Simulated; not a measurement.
Defect: Mo vacancy in MoP (P-6m2), neutral cell. The step: one Mo atom jumps into the vacancy from a nearby Mo site; the atom moves 3.26 Å along (0.00, -1.01, 0.00) of the unit cell; the moving atom starts with neighbours 2 Mo at 3.19; 2 P at 2.45, 2 P at 2.46, 2 P at 2.48 Å and ends with 2 Mo at 3.19; 2 P at 2.45, 2 P at 2.46, 2 P at 2.48 Å. DFT values are from the program (plane-wave PAW, 420 eV unless said) in a cell of 54 host sites, spin-restricted, static, with no finite-size correction. Forms of the defect that were not tried may lie lower. For the PBE band: the saddle point's order was not checked, and it lies on a symmetry element of the cell, where a band can be held.

```csv
Level,Forward barrier (eV),Cost of the band or of the saddle's single point
"PBE, a 2×2×2 k-point mesh shifted by half a step along c, band relaxed",3.58,very roughly 110 core-minutes
"PBE, a 3×3×3 k-point mesh shifted by half a step along c, same geometries",3.67,roughly 8 core-minutes
"r2SCAN at 500 eV, a 2×2×2 k-point mesh shifted by half a step along c, same geometries",___,about 5 core-minutes (a rough figure)
```

### Question
Some entries are withheld; supply them.

### Answer

- r2SCAN at 500 eV, a 2×2×2 k-point mesh shifted by half a step along c, same geometries, Forward barrier (eV): 3.68

The program is a first-principles code.
